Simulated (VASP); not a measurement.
## InAs: transverse stress against strain

InAs (zinc blende, F-43m, 27.434 Å³/atom and stress up to 0.01 GPa in the relaxed cell, cube axes along x, y and z) under a strain ε along a cube axis (axis z), the other axes held. LDA in VASP (plane waves, PAW), 480 eV, 10×10×10 Γ-centred mesh, Methfessel-Paxton smearing 0.10 eV; ions are relaxed, or left where forces stay under 0.02 eV/Å, within the symmetry of each cell. Stress is positive for a compressed cell.

Here s stands for strain and y for stress xx.

```
strain (%)  stress xx (GPa)
----------  ---------------
-3.00                     ?
-1.50                  0.76
-1.00                  0.49
-0.50                  0.24
0.00                  -0.01
0.50                  -0.25
1.00                  -0.48
1.50                  -0.70
```

Taking a straight line for y over the 7 complete rows: Means: s 0, y 0.007. About the means, the sum of products is -3.4050 and the sum of squares of s is 7.0000; the slope is their ratio. Least squares gives y = 0.007 - 0.4864·s. Residuals (row less fit): 0.023, -0.003, -0.010, -0.017, -0.014, -0.001, 0.023; standard error 0.018 (degrees of freedom: 5). The slope gives the elastic constant C12 = 48.6 ± 0.7 GPa (± standard error of the fit, which holds the terms cut off).

Question: What does the fit predict for y at s = -3.00, and how far is the calculated value from it?

Answer: y = 0.007 - 0.4864 × (-3.0) = 1.466 GPa. The calculation gives 1.61 GPa, 0.144 GPa above the prediction (6.2 % of the range of y in the table). The row lies outside the fitted rows, so this is an extrapolation. From the scatter of the fitted rows alone, a prediction at this place has a standard error of 0.028 GPa, so the miss is 5.1 times that.

A polynomial of degree 2 through the 12 other runs of the series gives 1.60 there, so most of the miss is curvature that the fit leaves out. This level leaves no gap over 0.05 eV at strain -1.00, -0.50, 0.00, 0.50, 1.00, 1.50 %. Rows are the converged runs of the series near zero and its far end, less any whose ions stayed unrelaxed beside relaxed ones; series whose fitted rows scatter by over a few per cent of the range, as at a crossing or softening among them, aren't shown in this form. Most that stay on the fit to the last digits aren't either.
